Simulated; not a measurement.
# A computed series for Mo6PbS8: pressure series

The parent structure is Mo6PbS8 (space group R-3, No. 148; a = 9.0881 Å, c = 11.4429 Å (hexagonal axes)).

Cell and atoms are relaxed at each pressure.

The values are results of PBEsol (PAW, no SOC), not measurements.

```tsv
P (GPa)	V (Å³/atom)
-2.00	18.697
-0.99	18.421
0.29	18.129
0.70	18.040
1.51	17.879
3.00	17.604
5.00	17.278
7.50	16.918
10.00	16.598
```

Task: Fit a third-order Birch–Murnaghan equation of state.

Result: Least squares on P(V) = (3B₀/2)[(V₀/V)^(7/3) − (V₀/V)^(5/3)]·[1 + (3/4)(B₀′ − 4)((V₀/V)^(2/3) − 1)] gives V₀ = 18.20 Å³/atom, B₀ = 82 GPa and B₀′ = 6.4.

Load acts through the strain it causes; cell and atoms are relaxed under it. Stability against distortions was not tested. Competing high-pressure phases were not computed. All final runs are without spin polarisation.
